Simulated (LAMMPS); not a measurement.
Size series of Si (diamond structure), shape sphere, heated in steps. The heating is far faster than in a furnace, so the particles can superheat and the melting temperatures can lie too high. The energies above bulk are those of the spheres cut from the crystal, before heating.

All values are model results, not measurements: classical MD, pair style meam, file library.meam (library.meam-Si) (LAMMPS).

| atoms | melting temperature | energy above bulk | surface mobile from |
|---|---|---|---|
| 87 | - | 1.109 eV/atom | 1164 K |
| 175 | about 1490 K (steps of 51 K) | 0.744 eV/atom | 1417 K |
| 705 | about 1800 K (steps of 51 K) | 0.418 eV/atom | 1721 K |

Caution: the potential MEAM library.meam-Si is a first-neighbour MEAM set with a 4 Å cutoff, used here without a parameter file and away from the static properties it was fitted to.

Caution (1 of the 3 rows): the potential energy dips on heating as the particle rearranges, so its energy above bulk isn't that of its most stable shape, and no melting point is read from it.
